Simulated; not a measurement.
Functionals compared on OH on the 1x1 (111) surface of fcc Au (the real clean face reconstructs), one in a 2x2 cell, started at the site 'hollow Au-Au-Au over Au at depth 2.4 Å', in the program (plane waves, PAW). The structure was relaxed with PBE; the other rows are single points on it, each with its references at the same level. Cutoff 420 eV (500 eV for r2SCAN).

Model: 18-atom slab, 7.2 Å thick at the start under the adsorbate (thin: gaps and levels are the slab's own), 6x6x1 mesh, Fermi-Dirac 0.1 eV, dipole correction, 8 atoms held, the rest relaxed; symmetry of the start imposed; spin-polarised, no spin-orbit, no U, no dispersion correction. The starting moment vanished. At the end it is bonded to 2 Au. In PBE it is, or lies within 0.03 eV of, the lowest of the starts that converged. These notes are the PBE run's. r2SCAN: The program's check for a lower electronic state was not made. Adsorption energies are against H2O(g) − ½ H2(g). A negative adsorption energy means that the adsorbate is more stable on the surface than in its reference.

```
functional  adsorption energy (eV)  work function of the top face (eV)  change of the work function (eV)  magnetic moment of the cell (μB)  rough cost of the single point
----------  ----------------------  ----------------------------------  --------------------------------  --------------------------------  ------------------------------
PBE                           1.28                                5.27                              0.14                              0.00                               –
RPBE                          1.46                                5.13                              0.18                              0.00  around 16 core-minutes (rough)
r2SCAN                        1.14                                5.37                              0.23                              0.00         roughly 25 core-minutes
```

The program is an electronic-structure code.
